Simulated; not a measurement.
Substrate model: Si(100) 2x1 dimer surface, one row of 4 dimers, 5 layers, bottom layer H-capped and fixed, every top atom capped by H; cell 7.7 x 15.3 Å; two neighbouring H replaced by SH; about 5 Å thick over the host's atoms, 24 atoms held; the lower dihydride is canted and the layers over it are shifted sideways by a few tenths of an Å, alike in all states. Method: PBE-D3(BJ) (plane waves to 420 eV, PAW). k mesh 2 x 1 x 1. The slab states were run without spin polarisation. A thicker slab, a larger cell or a denser mesh can move such energies by a tenth of an eV or more. No zero-point or entropy terms are included. Each state was relaxed from one prepared geometry.

End state of this step: BF3 has lost one F, which took the H of an S-H group and lies on the surface as HF. The BF2 left over is bound to that group's sulfur, S(64), and not to S(62). Atoms near the product:

```
atom     x (Å)   y (Å)   z (Å)
------  ------  ------  ------
Si(1)    1.684   4.465   7.615
Si(3)   -3.592   4.461   7.619
Si(5)    1.042   6.367   6.386
Si(7)   -2.977   6.373   6.403
H(30)    1.177   4.423   9.022
H(31)   -3.078   4.425   9.024
Si(32)   1.640   8.325   7.540
Si(34)  -3.615   8.299   7.595
S(62)   -2.974   8.123   9.663
S(64)    0.989   8.259   9.659
H(65)   -0.384   6.692   9.296
B(a0)   -0.298   9.547   9.857
F(a1)   -0.663   9.853  11.100
F(a2)   -0.955   5.988   8.977
F(a3)   -0.747  10.317   8.864
```

Problem. What energy does it take to move HF into the gas, one a cell, with the surface relaxed behind it, and what are its closest contacts before it leaves?

Solution. 0.31 eV. Its closest contacts to the rest of the cell: H(65)...S(64) 2.12 Å, F(a2)...H(31) 2.64 Å, F(a2)...H(30) 2.64 Å.
